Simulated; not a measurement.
**Cost against accuracy: kpoints.mp_grid.grid for BaTiO3 (P1, 5 atoms in the cell)**

```yaml
crystal:
  lattice:
    - [3.99038, 0.00000, 0.00000]
    - [0.00000, 3.99038, 0.00000]
    - [0.00000, 0.00000, 4.10266]
  atoms:
    - { symbol: Ba, position: [0.49484, 0.50327, 0.58275] }
    - { symbol: Ti, position: [0.99360, 0.99861, 0.11232] }
    - { symbol: O, position: [0.99317, 0.49730, 0.06361] }
    - { symbol: O, position: [0.52780, 0.00701, 0.05658] }
    - { symbol: O, position: [0.99059, 0.99381, 0.54473] }
```

Level of theory: PBE0, default PAW files made with PBE (plane waves).

Base settings: basis.ecutwfc = 30.9 Ry; kpoints.mp_grid.grid = 4 4 4; hamiltonian.xc = pbe0; hamiltonian.pseudopotentials = {kind: paw} (the program's default PAW files); scf.occupations.method = fixed.

Misses are taken against the tightest run, 6 6 6, which need not be fully converged itself. The energy is the free energy per atom.

Core times come from one kind of shared machine and are given to one figure; runs under 30 s give none.

The starting cell comes from a database of computed structures (which also holds hypothetical and non-ambient phases and stackings), without a prior relaxation at this level. Its atoms were displaced at random from the sites of space group no. 99. The program's pressure includes its estimate of the finite-basis (Pulay) stress.

| kpoints.mp_grid.grid | energy less reference (meV/atom) | pressure less reference (GPa) | largest difference in the force on any atom (eV/Å) | core time / reference (rough) |
|---|---|---|---|---|
| 2 2 2 | 64.04 | 1.15 | 1.596 | – |
| 3 3 3 | 4.38 | 0.06 | 0.200 | 0.09 |
| 4 4 4 | 0.33 | 0.00 | 0.024 | 0.2 |
| 6 6 6 | 0.00 | 0.00 | 0.000 | 1 |

Coarsest setting among those run that, with all tighter ones, holds the energy within 10 meV/atom of the reference: 3 3 3, off by 4.4 meV/atom; it needs about 0.09 of the reference's time.

Coarsest setting among those run that, with all tighter ones, holds the energy within 1 meV/atom of the reference: 4 4 4, off by 0.33 meV/atom; it needs about 0.2 of the reference's time.

The step from 3 3 3 to 4 4 4: it takes the miss in the energy from 4.4 to 0.33 meV/atom, for roughly 3 times the time.

Keys are those of the program.
